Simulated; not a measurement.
Start of a relaxation of MoS2 on WS2 (WS2 trigonal-prismatic (1H); MoS2 trigonal-prismatic (1H); with S of the lower layer towards S of the upper; layers strained to one cell):

```yaml
crystal:
  lattice:
    - [3.15936, 0.00000, 0.00000]
    - [-1.57968, 2.73608, 0.00000]
    - [0.00000, 0.00000, 27.36000]
  atoms:
    - { symbol: S, position: [0.66667, 0.33333, 0.32895] }
    - { symbol: W, position: [0.33333, 0.66667, 0.38633] }
    - { symbol: S, position: [0.66667, 0.33333, 0.44371] }
    - { symbol: S, position: [0.66667, 0.33333, 0.55702] }
    - { symbol: Mo, position: [0.33333, 0.66667, 0.61404] }
    - { symbol: S, position: [0.66667, 0.33333, 0.67105] }
```

The numbers are results of PBE (plane waves to 420 eV, PAW), not measurements. Scalar-relativistic, without spin–orbit coupling; the runs are not spin-polarised. Its k-point mesh 12×12×1, Fermi–Dirac width 0.01 eV. A dipole correction is on.

Without a dispersion term the force test is met over a range of spacings. Held fixed: the whole cell; free forces relaxed under 0.012 eV/Å.

**Question.** What does it relax into, and how much energy is released?

**Answer.** The energy falls by 0.191 eV, and the end has space group P3m1, which the start had and the run cannot lower; the largest move of an atom within the cell is 0.799 Å (S6).

```yaml
crystal:
  lattice:
    - [3.15936, 0.00000, 0.00000]
    - [-1.57968, 2.73608, 0.00000]
    - [0.00000, 0.00000, 27.36000]
  atoms:
    - { symbol: S, position: [0.66667, 0.33333, 0.29975] }
    - { symbol: W, position: [0.33333, 0.66667, 0.35754] }
    - { symbol: S, position: [0.66667, 0.33333, 0.41533] }
    - { symbol: S, position: [0.66667, 0.33333, 0.58540] }
    - { symbol: Mo, position: [0.33333, 0.66667, 0.64283] }
    - { symbol: S, position: [0.66667, 0.33333, 0.70025] }
```
